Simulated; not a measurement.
Step 3 of the relaxation of Ta vacancy in TaN (P-6m2), charge 0: positions (Å) and forces (eV/Å). Computed with PBE, PAW (plane waves to 420 eV). 4×4×3 shifted k-points, no spin polarisation. The relaxation began from host sites. No random moves were made, so the site's symmetry is held.

```
95
Lattice="8.8501 0.0000 0.0000 0.0000 10.2192 0.0000 0.0000 0.0000 11.5910" Properties=species:S:1:pos:R:3:forces:R:3 pbc="T T T"
Ta     1.4788     2.5083     1.4489    0.0449    0.0098    0.0000
N      0.0000     3.3876     0.0094    0.0000    0.0190    0.0533
N      1.5660     0.9051    -0.0375   -0.0620   -0.0360   -0.0015
Ta     0.0000    -0.0003     4.2079    0.0000   -0.0244    0.1159
Ta     1.4869     2.5500     4.3430   -0.0298    0.0120    0.0084
N      0.0000     3.3876     2.8884    0.0000    0.0190   -0.0533
N      1.5660     0.9051     2.9353   -0.0620   -0.0360    0.0015
Ta     0.0000    -0.0018     7.2444    0.0000    0.0257    0.0000
Ta     1.4699     2.5526     7.2444    0.0439   -0.1131    0.0000
N      0.0000     3.4035     5.7943    0.0000    0.0091    0.0502
N      1.4591     0.8413     5.7782    0.0552    0.0423   -0.0093
Ta     0.0000    -0.0003    10.2809    0.0000   -0.0244   -0.1159
Ta     1.4869     2.5500    10.1458   -0.0298    0.0120   -0.0084
N      0.0000     3.4035     8.6945    0.0000    0.0091   -0.0502
N      1.4591     0.8413     8.7105    0.0552    0.0423    0.0093
Ta     0.0000     5.0938     1.4489    0.0000    0.1083    0.0000
Ta     1.4309     7.6800     1.4489    0.0132   -0.0671    0.0000
N      0.0000     8.4071    -0.0387    0.0000    0.0599    0.0206
N      1.4800     5.9583     0.0092    0.0506   -0.0210    0.0102
Ta     0.0000     5.1023     4.3451    0.0000   -0.0495    0.0267
Ta     1.4666     7.6541     4.3414   -0.0159    0.0277    0.0413
N      0.0000     8.4071     2.9365    0.0000    0.0599   -0.0206
N      1.4800     5.9583     2.8885    0.0506   -0.0210   -0.0102
Ta     0.0000     5.1068     7.2444    0.0000    0.0549    0.0000
Ta     1.4768     7.6691     7.2444   -0.1189    0.0245    0.0000
N      0.0000     8.5333     5.7759    0.0000   -0.0573    0.0086
N      1.4734     5.9604     5.7956    0.0048    0.0010    0.0068
Ta     0.0000     5.1023    10.1437    0.0000   -0.0495   -0.0267
Ta     1.4666     7.6541    10.1474   -0.0159    0.0277   -0.0413
N      0.0000     8.5333     8.7129    0.0000   -0.0573   -0.0086
N      1.4734     5.9604     8.6931    0.0048    0.0010   -0.0068
Ta     2.9142     0.0304     1.4489    0.1131    0.0267    0.0000
Ta     4.4251     2.5510     1.4489    0.0000   -0.0134    0.0000
N      2.9461     3.4139     0.0101    0.0392    0.0410    0.0075
N      4.4251     0.8438     0.0135    0.0000   -0.0321    0.0378
Ta     2.9507     0.0111     4.3410    0.0369   -0.0155    0.0259
Ta     4.4251     2.5633     4.3443    0.0000   -0.0530    0.0511
N      2.9461     3.4139     2.8877    0.0392    0.0410   -0.0075
N      4.4251     0.8438     2.8842    0.0000   -0.0321   -0.0378
Ta     2.9511    -0.0032     7.2444   -0.1638    0.0787    0.0000
Ta     4.4251     2.5531     7.2444    0.0000    0.0256    0.0000
N      2.9489     3.4076     5.7971    0.0006   -0.0061    0.0079
N      4.4251     0.8547     5.7944    0.0000   -0.0174    0.0364
Ta     2.9507     0.0111    10.1477    0.0369   -0.0155   -0.0259
Ta     4.4251     2.5633    10.1445    0.0000   -0.0530   -0.0511
N      2.9489     3.4076     8.6917    0.0006   -0.0061   -0.0079
N      4.4251     0.8547     8.6944    0.0000   -0.0174   -0.0364
Ta     2.9483     5.1099     1.4489    0.0037    0.0126    0.0000
Ta     4.4251     7.6880     1.4489    0.0000   -0.0898    0.0000
N      2.9371     8.5244     0.0107   -0.0006    0.0104    0.0412
N      4.4251     5.9673     0.0104    0.0000    0.0061   -0.0255
Ta     2.9532     5.1124     4.3439   -0.0772   -0.0440    0.0093
Ta     4.4251     7.6634     4.3444    0.0000    0.1359    0.0117
N      2.9371     8.5244     2.8871   -0.0006    0.0104   -0.0412
N      4.4251     5.9673     2.8873    0.0000    0.0061    0.0255
Ta     2.9454     5.1097     7.2444    0.0949    0.0035    0.0000
Ta     4.4251     7.6697     7.2444    0.0000   -0.0983    0.0000
N      2.9502     8.5160     5.7928    0.0070   -0.0060    0.0510
N      4.4251     5.9626     5.7996    0.0000    0.0099   -0.0431
Ta     2.9532     5.1124    10.1448   -0.0772   -0.0440   -0.0093
Ta     4.4251     7.6634    10.1444    0.0000    0.1359   -0.0117
N      2.9502     8.5160     8.6960    0.0070   -0.0060   -0.0510
N      4.4251     5.9626     8.6892    0.0000    0.0099    0.0431
Ta     5.9359     0.0304     1.4489   -0.1131    0.0267    0.0000
Ta     7.3713     2.5083     1.4489   -0.0449    0.0098    0.0000
N      5.9040     3.4139     0.0101   -0.0392    0.0410    0.0075
N      7.2841     0.9051    -0.0375    0.0620   -0.0360   -0.0015
Ta     5.8994     0.0111     4.3410   -0.0369   -0.0155    0.0259
Ta     7.3632     2.5500     4.3430    0.0298    0.0120    0.0084
N      5.9040     3.4139     2.8877   -0.0392    0.0410   -0.0075
N      7.2841     0.9051     2.9353    0.0620   -0.0360    0.0015
Ta     5.8990    -0.0032     7.2444    0.1638    0.0787    0.0000
Ta     7.3803     2.5526     7.2444   -0.0439   -0.1131    0.0000
N      5.9013     3.4076     5.7971   -0.0006   -0.0061    0.0079
N      7.3910     0.8413     5.7782   -0.0552    0.0423   -0.0093
Ta     5.8994     0.0111    10.1477   -0.0369   -0.0155   -0.0259
Ta     7.3632     2.5500    10.1458    0.0298    0.0120   -0.0084
N      5.9013     3.4076     8.6917   -0.0006   -0.0061   -0.0079
N      7.3910     0.8413     8.7105   -0.0552    0.0423    0.0093
Ta     5.9019     5.1099     1.4489   -0.0037    0.0126    0.0000
Ta     7.4192     7.6800     1.4489   -0.0132   -0.0671    0.0000
N      5.9130     8.5244     0.0107    0.0006    0.0104    0.0412
N      7.3701     5.9583     0.0092   -0.0506   -0.0210    0.0102
Ta     5.8969     5.1124     4.3439    0.0772   -0.0440    0.0093
Ta     7.3836     7.6541     4.3414    0.0159    0.0277    0.0413
N      5.9130     8.5244     2.8871    0.0006    0.0104   -0.0412
N      7.3701     5.9583     2.8885   -0.0506   -0.0210   -0.0102
Ta     5.9047     5.1097     7.2444   -0.0949    0.0035    0.0000
Ta     7.3733     7.6691     7.2444    0.1189    0.0245    0.0000
N      5.8999     8.5160     5.7928   -0.0070   -0.0060    0.0510
N      7.3768     5.9604     5.7956   -0.0048    0.0010    0.0068
Ta     5.8969     5.1124    10.1448    0.0772   -0.0440   -0.0093
Ta     7.3836     7.6541    10.1474    0.0159    0.0277   -0.0413
N      5.8999     8.5160     8.6960   -0.0070   -0.0060   -0.0510
N      7.3768     5.9604     8.6931   -0.0048    0.0010   -0.0068
```

The cell's energy here lies 0.010 eV above the relaxed end, reached after 6 steps.
